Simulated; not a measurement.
Ferromagnetic L1₀ (CuAu-type) CoPt was calculated with HSE06-D3(BJ) (plane waves, PAW). The cell is a generated one, not the measured one: it is clearly shorter along c and wider in the plane.

Input file:

Input:
```yaml
crystal:
  lattice:
    - [2.7874273508, 0.0, 0.0]
    - [0.0, 2.7874273508, 0.0]
    - [0.0, 0.0, 3.5049121237]
  atoms:
    - { symbol: Co, position: [0.0, 0.0, 0.0], spin: 2.0 }
    - { symbol: Pt, position: [0.5, 0.5, 0.5], spin: 0.0 }
basis:
  ecutwfc: 460
  ecutrho_ratio: 4
  xc_grid: 2
kpoints:
  mp_grid: { grid: [10, 10, 8] }
hamiltonian:
  xc: hse06
  dispersion: d3bj
  pseudopotentials: { kind: paw }
scf:
  occupations: { method: fermi_dirac, width: 0.05 }
  convergence: { dr2_threshold: 0.0000000002 }
output:
  forces: true
  stress: true
  eigenvalues: true
magnetization:
  spin_polarized: true
```

Output (set-up and result lines):

```
WARN output.stress: scf.exx.energy_threshold = 1e-6 eV is looser than the 2e-8 eV advised for a stress under a hybrid functional (1e-8 eV for each atom of the …
Crystal: 2 atoms, lattice volume = 27.232 Å³
Basis set: ecut = 460 eV, 601 PW (Γ), exchange–correlation on 40×40×50 points (8 copies of the dense FFT grid, shifted against one another)
Bands: 23, of which v1, the nominal top of the filled ones, is band 18 counted from 1 (17 counted from 0)
Symmetry: 16 space group operations
Space group: P4/mmm (ITA 123), of the structure as read, at distance tolerance 3.0e-5 Å
k-points: 105 of 800
Initial density: superposition of atomic densities (chi_scale 0.1, normalization cell)
SCF 1 converged in 25 iterations: F = -17650.746800 eV  dr2 = 4.22e-11
Crystal: 2 atoms, lattice volume = 27.232 Å³
Initial density: handed on by an earlier stage of this run
Crystal: 2 atoms, lattice volume = 27.232 Å³
Crystal: 2 atoms, lattice volume = 27.232 Å³
SCF 4 converged in 7 iterations: F = -17651.702339 eV  dr2 = 1.03e-10
Magnetization: 2.7044 μB (18.8522 up, 16.1478 down)
Free energy (F): -17651.702338 eV
Internal energy: -17651.698658 eV  (E = F + TS)
E sigma→0 (E₀):  -17651.700498 eV
Fermi energy:    20.431001 eV
--- Forces (eV/Å), atoms counted from 1 ---
  atom   1  Co    -0.00000000     0.00000000     0.00000000
  atom   2  Pt     0.00000000     0.00000000     0.00000000
--- Stress (GPa, compression-positive) ---
       -0.890835       0.000000       0.000000
        0.000000      -0.890835       0.000000
        0.000000       0.000000      -1.494008
  P = ⅓ Tr σ = -1.0919 GPa (-10.919 kbar)
```

The PAW data were made under PBE.

The result took roughly 5 core-minutes.
